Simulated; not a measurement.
Base system: RbOH (space group P2_1/m, No. 11; a cell from a computed database, its experimental status unchecked).

```
RbOH
1.0
    4.14705     0.00000     0.00000
    0.00000     4.11872     0.00000
   -1.48632     0.00000     5.77018
Rb H O
2 2 2
Direct
  0.17430   0.25000   0.28989
  0.82570   0.75000   0.71011
  0.47489   0.25000   0.92200
  0.52511   0.75000   0.07800
  0.32558   0.25000   0.76726
  0.67442   0.75000   0.23274
```

Cartesian axes are those of the cell as printed.

Level of theory: PBEsol (PAW; 420 eV plane waves; no SOC).

Before the change:

```
Property               Result
-------------------  --------
Volume per atom      16.43 Å³
Smallest direct gap   3.27 eV
Band gap              3.20 eV
```

One thing is altered: compressive biaxial strain of 3.43 % in the plane normal to [001], as in epitaxy on a mismatched substrate; the out-of-plane cell vector and the atoms relax.

Problem. Estimate the effect on the volume per atom, smallest direct gap and band gap.

Solution. The volume per atom decreases by 0.75 Å³, from 16.43 Å³ to 15.68 Å³; the smallest direct gap rises by 0.07 eV, from 3.27 eV to 3.34 eV; the band gap increases by 0.05 eV, from 3.20 eV to 3.25 eV.

No phonon test of stability was made.
